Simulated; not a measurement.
Here is the system:

```xyz
2
Lattice="0.0000 2.8974 3.0375 2.8974 0.0000 3.0375 2.8974 2.8974 0.0000" Properties=species:S:1:pos:R:3 pbc="T T T"
Cd     0.0000     0.0000     0.0000
S      1.4487     1.4487     1.5187
```

Method: r2SCAN with spin-orbit coupling, rigid bands (plane waves, PAW). Condition of this run: uniaxial stress zz = -1 GPa (compression positive) (the target of the relaxation). Geometry: cell and atoms relaxed with r2SCAN, then loaded as said.

**Question.** What conductivity effective mass do dilute electrons have at 300 K?

**Answer.** 0.164 mₑ.

**Question.** Predict the hole conductivity mass (n e² τ/σ) at 300 K, by direction if it differs.

**Answer.** 0.74 (x), 0.74 (y), 0.92 (z) mₑ.

**Question.** And the band gap?

**Answer.** 1.47 eV at this level; semilocal functionals usually fall short of the measured gap.

Rigid bands, one relaxation time for all states, no polarons.

CdS under load (space group I-4m2) is not the form stable at room temperature and pressure; it is a metastable, high-pressure, high- or low-temperature or hypothetical form.
